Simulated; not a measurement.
A 63-atom cell of N vacancy + O on the N site in rock-salt TiN, charge 0, off equilibrium (a step of a relaxation). These are PBE, PAW (plane waves to 420 eV) values and carry that method's errors. 4×4×4 shifted k-points, no spin polarisation. The relaxation began from host sites. No random moves were made, so the site's symmetry is held.

```
63
Lattice="8.494 0.000 0.000 0.000 8.494 0.000 0.000 0.000 8.494" Properties=species:S:1:pos:R:3 pbc="T T T"
Ti     0.000    -0.087    -0.104
Ti     0.000     2.228     2.210
Ti     2.219     0.004     2.120
Ti     2.249     2.123     0.001
O      0.000     2.134    -0.011
N      2.111     0.013     0.005
N      2.111     2.119     2.111
Ti     0.000    -0.023     4.346
Ti     0.000     2.127     6.262
Ti     2.128     0.007     6.374
Ti     2.117     2.111     4.242
N      0.000     0.001     6.364
N      0.000     2.122     4.231
N      2.118    -0.006     4.240
N      2.119     2.127     6.380
Ti     0.000     4.356    -0.004
Ti     0.000     6.271     2.146
Ti     2.128     4.243     2.117
Ti     2.117     6.375     0.012
N      0.000     4.253     2.122
N      0.000     6.386     0.002
N      2.119     4.237    -0.004
N      2.118     6.377     2.130
Ti     0.000     4.255     4.261
Ti     0.000     6.357     6.363
Ti     2.124     4.239     6.379
Ti     2.118     6.376     4.241
N      0.000     4.239     6.378
N      0.000     6.370     4.247
N      2.129     4.244     4.252
N      2.129     6.365     6.373
Ti     4.247    -0.008    -0.013
Ti     4.247     2.137     2.132
Ti     6.275     0.004     2.120
Ti     6.245     2.123     0.001
N      4.247    -0.001     2.124
N      4.247     2.128    -0.005
N      6.383     0.013     0.005
N      6.383     2.119     2.111
Ti     4.247    -0.011     4.261
Ti     4.247     2.130     6.361
Ti     6.365     0.007     6.374
Ti     6.377     2.111     4.242
N      4.247    -0.001     6.371
N      4.247     2.127     4.250
N      6.376    -0.006     4.240
N      6.374     2.127     6.380
Ti     4.247     4.257    -0.007
Ti     4.247     6.356     2.134
Ti     6.365     4.243     2.117
Ti     6.377     6.375     0.012
N      4.247     4.246     2.125
N      4.247     6.368    -0.003
N      6.374     4.237    -0.004
N      6.376     6.377     2.130
Ti     4.247     4.256     4.257
Ti     4.247     6.360     6.361
Ti     6.370     4.239     6.379
Ti     6.376     6.376     4.241
N      4.247     4.246     6.371
N      4.247     6.365     4.252
N      6.365     4.244     4.252
N      6.365     6.365     6.373
```

**Question.** Which atoms (counted from 1) feel the largest forces, and how much energy is released by the end of this relaxation?

**Answer.** 
```json
[
 {"atom": "Ti1", "Fx": "0.00", "Fy": "0.30", "Fz": "0.18", "size (eV/Å)": "0.35"},
 {"atom": "Ti2", "Fx": "0.00", "Fy": "-0.18", "Fz": "-0.30", "size (eV/Å)": "0.35"},
 {"atom": "Ti4", "Fx": "-0.33", "Fy": "0.01", "Fz": "-0.01", "size (eV/Å)": "0.33"},
 {"atom": "Ti35", "Fx": "0.33", "Fy": "0.01", "Fz": "-0.01", "size (eV/Å)": "0.33"},
 {"atom": "Ti16", "Fx": "0.00", "Fy": "-0.27", "Fz": "-0.05", "size (eV/Å)": "0.27"},
 {"atom": "Ti9", "Fx": "0.00", "Fy": "0.05", "Fz": "0.27", "size (eV/Å)": "0.27"}
]
```
Relaxation lowers the energy by 0.029 eV.
